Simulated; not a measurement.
Start from VO₂ in the rutile structure (space group P4_2/mnm, No. 136; a = 4.537 Å, c = 2.803 Å; ferromagnetic).

Structures relaxed with PBEsol, without spin-orbit coupling, earlier PAW set.

Base:

Simulated powder pattern, Cu Kα1, λ = 1.54056 Å (kinematic, ideal powder, no thermal factors, no anomalous dispersion; the 10 strongest lines at most, above 2 %, up to 2θ = 90°):

| 2θ (°) | I/Imax (%) | hkl |
|---|---|---|
| 27.78 | 100 | (110) |
| 37.69 | 48 | (101) |
| 39.70 | 7.2 | (200) |
| 42.80 | 17 | (111) |
| 55.89 | 56 | (211) |
| 57.39 | 19 | (220) |
| 64.94 | 9.6 | (310) |
| 66.68 | 7.0 | (002) |
| 70.72 | 20 | (301) |
| 73.70 | 9.3 | (112) |

Modification: a hydrostatic pressure of 22.5 GPa.

**Question.** Predict the new powder pattern.

**Answer.** 
Simulated powder pattern, Cu Kα1, λ = 1.54056 Å (kinematic, ideal powder, no thermal factors, no anomalous dispersion; the 10 strongest lines at most, above 2 %, up to 2θ = 90°):

| 2θ (°) | d (Å) | I/Imax (%) | hkl |
|---|---|---|---|
| 28.48 | 3.131 | 100 | (110) |
| 38.75 | 2.322 | 50 | (101) |
| 40.72 | 2.214 | 6.9 | (200) |
| 44.00 | 2.056 | 17 | (111) |
| 57.47 | 1.602 | 55 | (211) |
| 58.95 | 1.566 | 19 | (220) |
| 66.75 | 1.400 | 9.9 | (310) |
| 68.80 | 1.363 | 6.8 | (002) |
| 72.80 | 1.298 | 19 | (301) |
| 76.08 | 1.250 | 9.0 | (112) |

The indices refer to the base's conventional cell; one index is shown for lines that coincide.

The magnetic state is the one reached from the starting moments; the real material's order can differ, and small cells can't hold many antiferromagnetic ones. Load acts through the strain it causes; cell and atoms are relaxed under it. Stability against distortions was not tested. No other phases were tried under pressure. No Hubbard U is applied, and correlation can decide whether such a compound is a metal. The base started in Pnnm and relaxed to P4_2/mnm at this level.
